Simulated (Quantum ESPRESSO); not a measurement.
## A short convergence ladder for ZrSeS (P3m1, 3 atoms in the cell)

```yaml
crystal:
  lattice:
    - [3.76127, 0.00000, 0.00000]
    - [-1.88064, 3.25736, 0.00000]
    - [0.00000, 0.00000, 6.25352]
  atoms:
    - { symbol: Zr, position: [0.00000, 0.00000, 0.01251] }
    - { symbol: Se, position: [0.66667, 0.33333, 0.75338] }
    - { symbol: S, position: [0.33333, 0.66667, 0.23411] }
```

Base method: LDA (PZ), GBRV 1.5 ultrasoft (LDA) pseudopotentials (plane waves; Quantum ESPRESSO).

Base settings: ecutwfc = 40 Ry; ecutrho = 320 Ry; occupations = smearing; smearing = fd; degauss = 0.00147 Ry; potentials = {Zr: zr_lda_v1.uspp.F.UPF, Se: se_lda_v1.uspp.F.UPF, S: s_lda_v1.4.uspp.F.UPF}; K_POINTS = automatic 3 3 2 0 0 0; conv_thr = 1e-11 Ry.

Core times come from one kind of shared machine, to one figure; runs under 30 s give none.

**Born charges and dielectric constant against the cutoff**

In this ladder: occupations = fixed; smearing = default; degauss = default; nbnd = 14; ph.x.tr2_ph = 1e-14; ph.x.fildyn = dyn.G; ph.x.epsil = true; dynmat.x.fildyn = dyn.G; dynmat.x.asr = simple. Moved along: ecutrho.

The mesh stays at the base's 3 × 3 × 2, which is far too coarse for the response to electric fields: the Born charges and ε∞ below are much too large to be taken as the material's own. The ladder shows only how they move with the cutoff at this fixed mesh.

Only quantities that move along the ladder and can be compared are tabulated; the gap is left out on so coarse a mesh.

```csv
ecutwfc,largest Born charge (mean of the diagonal) (e),mean ε∞,core time / last (rough)
20 Ry,12.416,27.555,0.3
28 Ry,12.438,27.728,0.4
40 Ry,12.438,27.728,0.6
48 Ry,12.437,27.726,1
```

Coarsest ecutwfc that holds the mean ε∞ within 0.02 of the last step, with all finer ones: 28 Ry, at about 0.4 of the last step's time; the step before is off by 0.17.

Coarsest ecutwfc that holds the largest Born charge (mean of the diagonal) within 0.01 e of the last step, with all finer ones: 28 Ry, at about 0.4 of the last step's time; the step before is off by 0.021 e.

On the base run: the starting cell comes from a database of computed structures (which also holds hypothetical and non-ambient phases and stackings), without a prior relaxation at this level. Its lattice was rescaled by up to half a per cent. In the base run, with a pressure of about -4 GPa the cell is away from its equilibrium volume at this level.
